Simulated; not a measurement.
Start of a relaxation of fluorite-type CoSi2 (0 0 1) on Si0.875Ge0.125, ordered (0 0 1), Ga on 1 of 2 substrate sites at each interface (film strained to the substrate, faces as cut), prepared with a machine-learned potential:

```yaml
crystal:
  lattice:
    - [5.50034, 0.00000, -0.00767]
    - [0.00000, 5.50034, 0.07018]
    - [-0.02548, 2.20034, 26.09376]
  atoms:
    - { symbol: Ge, position: [0.07205, 0.92317, 0.16975] }
    - { symbol: Si, position: [0.57225, 0.42430, 0.17253] }
    - { symbol: Ga, position: [0.24889, 0.83600, 0.01976] }
    - { symbol: Si, position: [0.92346, 0.16291, 0.01668] }
    - { symbol: Si, position: [0.59613, 0.98491, 0.06512] }
    - { symbol: Si, position: [0.07507, 0.46689, 0.06526] }
    - { symbol: Si, position: [0.81485, 0.68443, 0.11731] }
    - { symbol: Si, position: [0.33949, 0.20864, 0.11722] }
    - { symbol: Ge, position: [0.06820, 0.82036, 0.38332] }
    - { symbol: Si, position: [0.56894, 0.32206, 0.38094] }
    - { symbol: Si, position: [0.32065, 0.64604, 0.22451] }
    - { symbol: Si, position: [0.81832, 0.14848, 0.22453] }
    - { symbol: Si, position: [0.56902, 0.87279, 0.27670] }
    - { symbol: Si, position: [0.06901, 0.37240, 0.27671] }
    - { symbol: Si, position: [0.81651, 0.59544, 0.32885] }
    - { symbol: Si, position: [0.31994, 0.09867, 0.32876] }
    - { symbol: Si, position: [0.32766, 0.53353, 0.43583] }
    - { symbol: Si, position: [0.80831, 0.05519, 0.43579] }
    - { symbol: Si, position: [0.56023, 0.77612, 0.48763] }
    - { symbol: Si, position: [0.07444, 0.26188, 0.48817] }
    - { symbol: Ga, position: [0.87220, 0.55080, 0.53929] }
    - { symbol: Si, position: [0.26126, 0.93627, 0.53870] }
    - { symbol: Co, position: [0.59981, 0.10648, 0.77647] }
    - { symbol: Co, position: [0.10004, 0.60249, 0.77657] }
    - { symbol: Co, position: [0.09604, 0.13234, 0.67727] }
    - { symbol: Co, position: [0.59913, 0.65589, 0.67272] }
    - { symbol: Co, position: [0.60110, 0.01817, 0.97617] }
    - { symbol: Co, position: [0.09090, 0.50538, 0.97623] }
    - { symbol: Co, position: [0.10219, 0.05710, 0.87468] }
    - { symbol: Co, position: [0.60082, 0.56188, 0.87571] }
    - { symbol: Si, position: [0.84866, 0.38186, 0.72845] }
    - { symbol: Si, position: [0.35114, 0.88101, 0.72851] }
    - { symbol: Si, position: [0.35624, 0.38480, 0.72848] }
    - { symbol: Si, position: [0.85140, 0.87845, 0.72830] }
    - { symbol: Si, position: [0.32424, 0.42980, 0.63397] }
    - { symbol: Si, position: [0.82206, 0.96315, 0.62889] }
    - { symbol: Si, position: [0.87511, 0.43605, 0.63061] }
    - { symbol: Si, position: [0.37945, 0.97590, 0.62478] }
    - { symbol: Si, position: [0.84626, 0.28705, 0.92558] }
    - { symbol: Si, position: [0.35224, 0.78160, 0.92686] }
    - { symbol: Si, position: [0.35382, 0.28789, 0.93007] }
    - { symbol: Si, position: [0.84510, 0.77846, 0.93012] }
    - { symbol: Si, position: [0.35090, 0.33226, 0.82853] }
    - { symbol: Si, position: [0.85229, 0.83322, 0.82773] }
    - { symbol: Si, position: [0.85245, 0.33069, 0.82747] }
    - { symbol: Si, position: [0.35170, 0.83185, 0.82732] }
```

The numbers are results of PBE (plane waves to 420 eV, PAW), not measurements. Scalar-relativistic, without spin–orbit coupling; the runs are not spin-polarised. Its k-point mesh 5×5×1, Fermi–Dirac width 0.05 eV.

Held fixed: cell quantities a, b, gamma; free forces relaxed under 0.04 eV/Å.

Question: What does it relax into, and how much energy is released?

Answer: The energy falls by 0.835 eV, and the end has space group P1.

```yaml
crystal:
  lattice:
    - [5.50024, 0.00034, -0.03366]
    - [0.00001, 5.50032, 0.07161]
    - [-0.14875, 2.20790, 26.03359]
  atoms:
    - { symbol: Ge, position: [0.09104, 0.92486, 0.17264] }
    - { symbol: Si, position: [0.58835, 0.42732, 0.17558] }
    - { symbol: Ga, position: [0.23729, 0.84166, 0.02081] }
    - { symbol: Si, position: [0.92225, 0.15791, 0.01798] }
    - { symbol: Si, position: [0.59266, 0.98557, 0.06800] }
    - { symbol: Si, position: [0.07460, 0.46723, 0.06799] }
    - { symbol: Si, position: [0.82586, 0.69266, 0.11983] }
    - { symbol: Si, position: [0.34517, 0.21186, 0.11996] }
    - { symbol: Ge, position: [0.10034, 0.82541, 0.38852] }
    - { symbol: Si, position: [0.60075, 0.32971, 0.38303] }
    - { symbol: Si, position: [0.34394, 0.64925, 0.22811] }
    - { symbol: Si, position: [0.84078, 0.15269, 0.22724] }
    - { symbol: Si, position: [0.59543, 0.87805, 0.27994] }
    - { symbol: Si, position: [0.09471, 0.37610, 0.27992] }
    - { symbol: Si, position: [0.84818, 0.60306, 0.33207] }
    - { symbol: Si, position: [0.34679, 0.10156, 0.33253] }
    - { symbol: Si, position: [0.36834, 0.53878, 0.43991] }
    - { symbol: Si, position: [0.83996, 0.06733, 0.43973] }
    - { symbol: Si, position: [0.60622, 0.78014, 0.49193] }
    - { symbol: Si, position: [0.10877, 0.27681, 0.49197] }
    - { symbol: Ga, position: [0.95200, 0.59532, 0.54505] }
    - { symbol: Si, position: [0.27666, 0.92344, 0.53796] }
    - { symbol: Co, position: [0.57857, 0.10456, 0.77427] }
    - { symbol: Co, position: [0.07601, 0.60176, 0.77508] }
    - { symbol: Co, position: [0.07741, 0.14584, 0.67306] }
    - { symbol: Co, position: [0.56715, 0.65554, 0.67309] }
    - { symbol: Co, position: [0.59128, 0.01273, 0.97495] }
    - { symbol: Co, position: [0.08566, 0.50629, 0.97497] }
    - { symbol: Co, position: [0.08266, 0.05667, 0.87354] }
    - { symbol: Co, position: [0.58226, 0.55587, 0.87629] }
    - { symbol: Si, position: [0.82652, 0.37868, 0.72401] }
    - { symbol: Si, position: [0.32258, 0.87365, 0.72501] }
    - { symbol: Si, position: [0.32288, 0.37913, 0.72467] }
    - { symbol: Si, position: [0.82722, 0.87445, 0.72473] }
    - { symbol: Si, position: [0.31894, 0.42683, 0.62590] }
    - { symbol: Si, position: [0.82391, 0.92173, 0.62598] }
    - { symbol: Si, position: [0.78437, 0.38850, 0.62463] }
    - { symbol: Si, position: [0.37156, 0.97546, 0.62362] }
    - { symbol: Si, position: [0.83615, 0.28265, 0.92435] }
    - { symbol: Si, position: [0.33407, 0.78431, 0.92503] }
    - { symbol: Si, position: [0.33321, 0.28021, 0.92525] }
    - { symbol: Si, position: [0.83793, 0.78502, 0.92531] }
    - { symbol: Si, position: [0.33160, 0.33026, 0.82518] }
    - { symbol: Si, position: [0.82784, 0.82836, 0.82521] }
    - { symbol: Si, position: [0.82829, 0.33079, 0.82502] }
    - { symbol: Si, position: [0.33183, 0.82906, 0.82499] }
```
